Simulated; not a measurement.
The starting structures come from a database of crystals and need not be the phases stable at ambient conditions.

By PBEsol, the system below comes out a metal.

# Open channels of TiH2 (I4/mmm, not sure to be the ambient phase, 3 atoms a cell, 7.1 Å³ an atom, -3 GPa at this level) against energy

Computed with PBEsol (plane waves, PAW).

Direction: normal of (001); mesh across the current 30×30; rigid bands, no spin-orbit coupling.

```csv
E − E_F (eV),"G/A, both spins (10¹⁵ S/m²)"
-1.4,0.64
-1.2,0.62
-1.0,0.58
-0.8,0.54
-0.6,(withheld)
-0.4,0.46
-0.2,0.46
0.0,(withheld)
0.2,0.69
0.4,0.58
0.6,0.70
0.8,(withheld)
1.0,1.1
1.2,1.2
1.4,1.1
```

Q: Fill in the missing entries.

A: 
- -0.6, G/A, both spins (10¹⁵ S/m²): 0.48
- 0.0, G/A, both spins (10¹⁵ S/m²): 0.51
- 0.8, G/A, both spins (10¹⁵ S/m²): 0.91
